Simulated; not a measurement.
A geometry from early in the relaxation of CH4 on monolayer 1T SnS2, one in a 2x2 cell, started at the site 'bridge S-S (span 3.7 Å)'.

Host crystal: monolayer 1T SnS2, with a band gap (PBE, scalar-relativistic without spin-orbit coupling).

```
CELL_PARAMETERS angstrom
      7.40229     0.00000     0.00000
     -3.70114     6.41057     0.00000
      0.00000     0.00000    22.00000
ATOMIC_POSITIONS crystal
  Sn 0.99878 0.99849 0.49751
  Sn 0.00003 0.50002 0.49421
  Sn 0.50024 0.99698 0.49683
  Sn 0.50000 0.50000 0.50000
  S  0.16110 0.34237 0.56157
  S  0.16450 0.81979 0.56082
  S  0.66748 0.33065 0.56432
  S  0.66892 0.83540 0.56582
  S  0.33361 0.16821 0.43213
  S  0.34151 0.66744 0.42909
  S  0.83122 0.16251 0.42994
  S  0.82814 0.66598 0.43062
  C  0.16746 0.08244 0.67663
  H  0.30584 0.08475 0.65807
  H  0.16720 0.22214 0.66072
  H  0.02758 0.94612 0.65891
  H  0.16903 0.07816 0.72614
```

Slab: 17 atoms; k 3x3x1, smearing 0.01 eV, dipole-corrected; one frame; no symmetry held; no spin, no spin-orbit, no U.

Problem. Which of the free atoms feel forces over three tenths of the largest in PBE with D3(BJ) dispersion, and what are they? Held atoms (counted from 1): 4.

Solution. 

| atom | Fx (eV/Å) | Fy | Fz |
|---|---|---|---|
| Sn2 | -0.11 | -0.07 | -0.38 |
| S6 | -0.09 | 0.23 | 0.19 |
| H15 | 0.01 | -0.01 | 0.31 |
| S5 | 0.14 | -0.16 | 0.05 |
| H17 | 0.02 | -0.02 | 0.18 |
| H14 | 0.03 | -0.02 | 0.12 |
| H16 | 0.00 | -0.04 | 0.12 |
